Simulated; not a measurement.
**Several settings converged on a (001) slab of NiTe2 (cut from a parent of space group no. 164; 6 atoms in the cell)**

```
CELL_PARAMETERS angstrom
      3.88675     0.00000     0.00000
     -1.94337     3.36602     0.00000
      0.00000     0.00000    21.99591
ATOMIC_POSITIONS crystal
  Ni 0.00000 0.00000 0.37751
  Te 0.33333 0.66667 0.43677
  Te 0.66667 0.33333 0.31824
  Ni 0.00000 0.00000 0.62249
  Te 0.33333 0.66667 0.68176
  Te 0.66667 0.33333 0.56323
```

Base method: PBEsol, default PAW files made with PBE (plane waves).

Base settings: basis.ecutwfc = 30.9 Ry; kpoints.mp_grid.grid = 9 9 1; hamiltonian.xc = pbesol; hamiltonian.pseudopotentials = {kind: paw} (the program's default PAW files); scf.occupations.method = gaussian; scf.occupations.width = 0.0073 Ry.

The count of work is k-points × plane waves × bands × iterations; it is no time. Core times come from one kind of shared machine, to one figure; runs under 30 s give none.

**The k-point mesh**

Only quantities that move along the ladder and can be compared are tabulated.

```tsv
kpoints.mp_grid.grid	free energy less the last step's (meV/atom)	largest difference of a force vector from the last step's (eV/Å)	count of work / last	core time / last (rough)
2 2 1	203.98	0.246	0.034	–
3 3 1	-10.53	0.135	0.046	–
4 4 1	2.04	0.055	0.068	–
5 5 1	7.30	0.084	0.077	–
6 6 1	0.39	0.129	0.11	–
7 7 1	-2.65	0.030	0.11	–
8 8 1	0.40	0.042	0.15	–
9 9 1	1.78	0.030	0.18	–
10 10 1	0.39	0.013	0.19	–
11 11 1	-1.04	0.014	0.22	–
13 13 1	0.08	0.012	0.32	–
16 16 1	-0.46	0.002	0.41	–
18 18 1	0.03	0.012	0.57	0.6
21 21 1	0.01	0.005	0.74	0.8
25 25 1	0.00	0.000	1.0	1
```

Coarsest kpoints.mp_grid.grid that holds the free energy within 5 meV/atom of the last step, with all finer ones: 6 6 1, at 0.11 of the last step's count of work; the step before is off by 7.3 meV/atom.

**The depth of the slab**

On the (001) slab of NiTe2 (cut from a parent of space group no. 164; 3 atoms in the cell), and deeper slabs.

Surface energy = (E_slab − N e_bulk)/2A, with e_bulk from the bulk crystal on its finest mesh (430 k-points); errors per atom of slab and bulk, whose meshes differ, grow with N. The bulk cell stands at -4.0 GPa at this level, so the slab is strained in the plane.

The mesh stays at the base's, so the ladder's end is converged at best in this setting alone.

Only quantities that move along the ladder and can be compared are tabulated.

```tsv
atoms	unrelaxed surface energy (J/m²)	count of work / last	core time / last (rough)
3	0.262	0.046	–
6	0.270	0.14	–
9	0.265	0.29	–
12	0.266	0.46	0.4
15	0.274	0.66	0.6
18	0.281	1.0	1
```

Smallest size that holds the unrelaxed surface energy within 0.01 J/m²: not settled: the last two steps still differ by 0.006 J/m², over half the tolerance, so the ladder does not show it.

On the base run: the starting cell comes from a database of computed structures (which also holds hypothetical and non-ambient phases and stackings), without a prior relaxation at this level. The slab is cut from that crystal, and its faces are unrelaxed. Its lattice was rescaled by up to half a per cent. Spin polarisation is off, so a magnetic state, if there is one, cannot be reached.

Keys are those of the program.
